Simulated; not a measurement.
Start from SnSe in the rock salt structure (space group Fm-3m, No. 225).

```xyz
2
Lattice="0.0000 3.0302 3.0302 3.0302 0.0000 3.0302 3.0302 3.0302 0.0000" Properties=species:S:1:pos:R:3 pbc="T T T"
Sn     0.0000     0.0000     0.0000
Se     3.0302     3.0302     3.0302
```

All numbers come from PBE, PAW, 420 eV (scalar-relativistic without spin-orbit coupling), earlier PAW set.

For the base:

```
Property   Result
--------  -------
Pressure  0.0 GPa
```

Modification: the cell is scaled by 0.9969 in all directions; the atoms relax in the strained cell.

Question: What does the calculation give for the pressure and energy relative to the base after the change?

Answer: The pressure goes from zero to 0.5 GPa; the energy goes up by 0.4 meV/atom.

Stability against distortions was not tested. The final runs are not spin-polarised. Gaps under 0.05 eV, about the width of the smearing, are given as zero.
